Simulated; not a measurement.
# Stackings of TiSe2 on WTe2

Shifts are of the upper layer in fractions of its own cell; each row is held in its registry by symmetry or ends near it. The vacuum step is the top level less the bottom one. Sheets (WTe2 trigonal-prismatic (1H), a metastable form; TiSe2 octahedral (1T); layers strained to one cell).

Calculation: PBE+D3(BJ) (plane waves to 420 eV, PAW). Scalar-relativistic, without spin–orbit coupling; the runs are not spin-polarised; with elements this heavy it can move edges by tenths of an eV. A dipole correction is on.

```csv
registry and contact,space group,spacing (Å),energy over the lowest (meV/Å²),vacuum step (eV)
"antiparallel, no shift; facing atoms over hollows or bridges",P3m1,3.00,0.0,+0.66
"antiparallel, shifted by (1/3,2/3); facing Se atop Te",P3m1,3.66,13.1,+0.71
"antiparallel, shifted by (2/3,1/3); facing atoms over hollows or bridges",P3m1,3.15,3.9,+0.62
"parallel, no shift; facing Se atop Te",P3m1,3.66,13.1,+0.69
"parallel, shifted by (1/3,2/3); facing atoms over hollows or bridges",P3m1,3.00,1.1,+0.72
"parallel, shifted by (2/3,1/3); facing atoms over hollows or bridges",P3m1,…,2.6,+0.62
```

### Question
Some entries are withheld; supply them.

### Answer

- parallel, shifted by (2/3,1/3); facing atoms over hollows or bridges, spacing (Å): 3.12
